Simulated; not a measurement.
Input for zinc-blende ZnS (0 0 1) on cubic SrTiO3 (0 0 1) (film strained to the substrate, started from cuts of the bulks, then relaxed by a machine-learned potential and by seven earlier steps of this same relaxation, so that the forces are already small; metallic at this level, with no gap by band count; slabs Sr4O10Ti3 and S6Zn5, which can lie off the formulas):

Input:
```yaml
crystal:
  lattice:
    - [3.936257913, 0.0002277, -0.066309961]
    - [0.000292792, 3.936668406, 0.031424543]
    - [-0.503468476, -0.088787336, 30.523842068]
  atoms:
    - { symbol: Sr, position: [-0.091631765, 0.006495725, 0.039838159] }
    - { symbol: O, position: [0.407233016, 0.526707744, 0.042204402] }
    - { symbol: Sr, position: [-0.060662403, 0.013421431, 0.169262559] }
    - { symbol: Ti, position: [0.422819012, 0.511102857, 0.10225208] }
    - { symbol: O, position: [-0.075570187, 0.517797687, 0.106136632] }
    - { symbol: O, position: [0.423439844, 0.018511622, 0.105841272] }
    - { symbol: O, position: [0.442285953, 0.515598526, 0.171320279] }
    - { symbol: Sr, position: [-0.03049397, 0.010455695, 0.300303477] }
    - { symbol: Ti, position: [0.453515255, 0.512563565, 0.234989376] }
    - { symbol: O, position: [-0.040498206, 0.512136865, 0.234949011] }
    - { symbol: O, position: [0.459693161, 0.012472202, 0.235073063] }
    - { symbol: O, position: [0.477032458, 0.510034476, 0.298750913] }
    - { symbol: Sr, position: [-0.010489645, 0.005887217, 0.428154603] }
    - { symbol: Ti, position: [0.481561045, 0.508070334, 0.367743841] }
    - { symbol: O, position: [-0.007545256, 0.507539313, 0.364054357] }
    - { symbol: O, position: [0.491121274, 0.007646393, 0.363973044] }
    - { symbol: O, position: [0.517157413, 0.504938345, 0.428039726] }
    - { symbol: S, position: [0.780973262, 0.496407531, 0.609324112] }
    - { symbol: S, position: [0.250071337, 0.99971235, 0.523817356] }
    - { symbol: S, position: [0.829816987, 0.489317469, 0.781516054] }
    - { symbol: S, position: [0.305966303, 0.992970177, 0.695324143] }
    - { symbol: S, position: [0.878039248, 0.474324774, 0.953077533] }
    - { symbol: S, position: [0.353732335, 0.984479647, 0.867407961] }
    - { symbol: Zn, position: [0.794204023, 0.994718933, 0.651379942] }
    - { symbol: Zn, position: [0.269574171, 0.49796762, 0.563682298] }
    - { symbol: Zn, position: [0.842741818, 0.987531425, 0.825456764] }
    - { symbol: Zn, position: [0.318390887, 0.491224835, 0.738411511] }
    - { symbol: Zn, position: [0.367521524, 0.482919034, 0.913154929] }
basis:
  ecutwfc: 420
  ecutrho_ratio: 4
  xc_grid: 2
kpoints:
  mp_grid: { grid: [6, 6, 1] }
hamiltonian:
  xc: pbe
  dispersion: none
  pseudopotentials: { kind: paw }
scf:
  n_extra_bands: 34
  occupations: { method: fermi_dirac, width: 0.05 }
output:
  forces: true
  stress: true
  eigenstates:
    kpoints:
      - [0, 0, 0]
      - [0.5, 0, 0]
      - [0, 0.5, 0]
      - [0.5, 0.5, 0]
    e_range: [-3.5, 3.5]
    localisation: true
relax:
  f_tol: 0.04
  max_steps: 70
  cell: { fix: [a, b, gamma], stress_tol: 0.3 }
```

Method: PBE (plane waves to 420 eV, PAW). Spin–orbit coupling is left out; the runs are not spin-polarised. Its k-point mesh 6×6×1, Fermi–Dirac width 0.05 eV.

Task: What does the end of the output print (band table and long remarks left out, numbers rounded to eight decimals)?

Result: 
```
SCF converged after 6 iterations
Free energy (F): -49391.193991 eV
Harris-Foulkes:  -49391.193991 eV  (|F-HF|=3.67e-9)
Internal energy: -49391.099980 eV  (E = F + TS)
E sigma→0 (E₀):  -49391.146986 eV
Entropy (-TS):   -0.094011 eV (-3.358 meV/atom)
Fermi energy:    6.344878 eV
--- Per-component energies (eV) ---
  E_band       = -1015.286676
  E_kinetic    = 4842.223133
  E_local      = -40686.271281  (includes V_loc(G=0)·N_el)
  E_nonlocal   = 4535.548695
  E_hartree    = 18037.395727
  E_xc         = -2998.180193
  E_vxc        = -2747.799947  (∫ρ·V_xc dr)
  E_paw        = -28234.724864  (= ΣΔE_a)
  E_vpaw       = -3033.803395  (= ΣTr[D̂ρ^β])
  E_aug_tail   = 0.022723  (compensation charges beyond the density's cutoff)
  E_ewald      = -4887.113921
  E_smearing   = -0.094011  (= −TS)
  E_closure    = 0.000000  (closes the sum)
  Σ components = -49391.193991   (vs F -49391.193991, Δ=0.00e0)
--- Forces (eV/Å), atoms counted from 1 ---
  atom   1  Sr    -0.01048000    -0.01029569     0.01468684
  atom   2  O     -0.00084155     0.01610531    -0.03412123
  atom   3  Sr    -0.00563058    -0.00448800     0.01106056
  atom   4  Ti     0.00889153    -0.01289441    -0.01467743
  atom   5  O     -0.01832615     0.01568909     0.00464221
  atom   6  O      0.01306203    -0.00143640     0.00954448
  atom   7  O      0.00570443     0.01007161    -0.01336612
  atom   8  Sr     0.00053460    -0.00161284     0.00235736
  atom   9  Ti    -0.00318954    -0.00622156     0.01480858
  atom  10  O     -0.00097251     0.00494388    -0.00013821
  atom  11  O      0.00198874     0.00146277    -0.00210005
  atom  12  O     -0.00045742     0.00267925    -0.01539762
  atom  13  Sr    -0.00731377    -0.00116002     0.00074777
  atom  14  Ti     0.00355739    -0.00097562     0.00414134
  atom  15  O     -0.00316652     0.00156089     0.00757622
  atom  16  O      0.00187332    -0.00325241     0.00514136
  atom  17  O      0.00707421     0.00012081    -0.01353961
  atom  18  S      0.00229045    -0.00074937    -0.00199791
  atom  19  S      0.00073527    -0.00246085     0.00120581
  atom  20  S      0.00052824    -0.00055422    -0.00126436
  atom  21  S     -0.00043740    -0.00039392    -0.00069888
  atom  22  S     -0.00224036    -0.00331699    -0.01525666
  atom  23  S      0.00041306    -0.00189428     0.00129886
  atom  24  Zn     0.00219689     0.00056136     0.00086106
  atom  25  Zn    -0.00284477     0.00385422     0.00036289
  atom  26  Zn     0.00114148    -0.00182813     0.00220624
  atom  27  Zn     0.00221141     0.00022749    -0.00128407
  atom  28  Zn     0.00369926    -0.00374333     0.03317860
  max |Σ_I F_I| component: 2.20e-5 eV/Å
--- Stress (GPa, compression-positive) ---
       -1.758001      -0.003036      -0.019418
       -0.003036      -2.019183       0.008241
       -0.019418       0.008241       0.044452
  P = ⅓ Tr σ = -1.2442 GPa (-12.442 kbar)
--- Relaxed structure (1 steps of the walk, 1 accepted, 1 SCFs on fresh bases) ---
  F+E_penalty+E_count = -49391.19399150 eV   max|allowed force component| = 3.412e-2 eV/Å   (the final SCF, on the basis selected at the relaxed cell)
  cell:  # Å, volume = 472.8691 Å³
    - [3.93625791, 0.0002277, -0.06630996]
    - [0.00029279, 3.93666841, 0.03142454]
    - [-0.50346848, -0.08878734, 30.52384207]
  atoms:
    - { symbol: Sr, position: [-0.09163177, 0.00649573, 0.03983816] }
    - { symbol: O, position: [0.40723302, 0.52670774, 0.04220440] }
    - { symbol: Sr, position: [-0.06066240, 0.01342143, 0.16926256] }
    - { symbol: Ti, position: [0.42281901, 0.51110286, 0.10225208] }
    - { symbol: O, position: [-0.07557019, 0.51779769, 0.10613663] }
    - { symbol: O, position: [0.42343984, 0.01851162, 0.10584127] }
    - { symbol: O, position: [0.44228595, 0.51559853, 0.17132028] }
    - { symbol: Sr, position: [-0.03049397, 0.01045570, 0.30030348] }
    - { symbol: Ti, position: [0.45351525, 0.51256356, 0.23498938] }
    - { symbol: O, position: [-0.04049821, 0.51213686, 0.23494901] }
    - { symbol: O, position: [0.45969316, 0.01247220, 0.23507306] }
    - { symbol: O, position: [0.47703246, 0.51003448, 0.29875091] }
    - { symbol: Sr, position: [-0.01048965, 0.00588722, 0.42815460] }
    - { symbol: Ti, position: [0.48156105, 0.50807033, 0.36774384] }
    - { symbol: O, position: [-0.00754526, 0.50753931, 0.36405436] }
    - { symbol: O, position: [0.49112127, 0.00764639, 0.36397304] }
    - { symbol: O, position: [0.51715741, 0.50493835, 0.42803973] }
    - { symbol: S, position: [0.78097326, 0.49640753, 0.60932411] }
    - { symbol: S, position: [0.25007134, 0.99971235, 0.52381736] }
    - { symbol: S, position: [0.82981699, 0.48931747, 0.78151605] }
    - { symbol: S, position: [0.30596630, 0.99297018, 0.69532414] }
    - { symbol: S, position: [0.87803925, 0.47432477, 0.95307753] }
    - { symbol: S, position: [0.35373234, 0.98447965, 0.86740796] }
    - { symbol: Zn, position: [0.79420402, 0.99471893, 0.65137994] }
    - { symbol: Zn, position: [0.26957417, 0.49796762, 0.56368230] }
    - { symbol: Zn, position: [0.84274182, 0.98753143, 0.82545676] }
    - { symbol: Zn, position: [0.31839089, 0.49122484, 0.73841151] }
    - { symbol: Zn, position: [0.36752152, 0.48291903, 0.91315493] }
```

Cost: around 4 core-minutes (rough).
